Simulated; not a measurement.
This concerns the formation energy of Be4H (P-3m1) from the elements. Reaction: 4 Be (hcp) + 1/2 H2 (gas) → Be4H (P-3m1). Negative: the products are lower in energy. The value is per atom of the solid.

Be4H (P-3m1), 5 atoms in the cell; this is a structure built by hand that this text hasn't matched to a measured one, k-point mesh 24×24×6 on the run's own vectors.
```xyz
5
Lattice="2.1839 0.0000 0.0000 -1.0920 1.8913 0.0000 0.0000 0.0000 8.3754" Properties=species:S:1:pos:R:3 pbc="T T T"
Be     0.0000     1.2609     5.6504
Be     1.0920     0.6304     7.4805
Be     0.0000     1.2609     0.8949
Be     1.0920     0.6304     2.7250
H      0.0000     0.0000     4.1877
```

Be (hcp, P6₃/mmc), 2 atoms in the cell, k-point mesh 30×30×16 on the run's own vectors. Conventional cell: a = b = 2.216 Å, c = 3.496 Å, α = β = 90.00°, γ = 120.00°.

An isolated H2 molecule (singlet) in a box of 11 × 11 × 13 Å.

Computed with an electronic-structure code (plane waves, PAW), the program's default PAW set, cutoff 420 eV, 500 eV for r2SCAN. The structures are at rest with PBE+D3(BJ); other levels are single points on them. Neutral cells; Fermi-Dirac smearing of at most 0.10 eV in the solids, energies taken to zero width. The lattices are those relaxed with PBE+D3(BJ), so at other levels the solids can be strained, which adds to the spread. A dispersion term (D3(BJ), or D4 for r2SCAN) was computed beside these levels and is taken off wherever the name lacks it. Nuclei at rest; no vibrational terms. Cells are local rest points, mostly with their start's symmetry.

Question: Give the value at the level PBE.

Answer: 0.26 eV/atom, for 4 Be (hcp) + 1/2 H2 (gas) → Be4H (P-3m1).

Question: How does the value move with the functional?

Answer: 
| Method | value (eV/atom) | less PBE |
|---|---|---|
| r2SCAN | 0.28 | 0.02 |

The levels shown span 0.02 eV/atom, from PBE (0.26) to r2SCAN (0.28).

The program is a code for electronic structure.
